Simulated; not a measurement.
Start from BAs in the zinc blende structure (space group F-43m, No. 216; a = 4.809 Å). Axes: x, y, z lie along the cube axes.

Method: PBE, spin-orbit coupling left out, earlier PAW set.

It is then changed as follows: tensor shear ε_xy = −0.66 % (engineering shear γ = -0.0132), atoms relaxed at fixed cell.

Predict the stress tensor and what it implies for the stiffness.

Stress of the strained cell less that of the base (GPa, compression positive):
```
   0.03    1.91    0.00
   1.91    0.03    0.00
   0.00    0.00    0.00
```

Then −Δσ/γ with γ = 2ε = -0.0132 gives relaxed-ion elastic constants: C66 ≈ 145 GPa.

Stability against distortions was not tested.
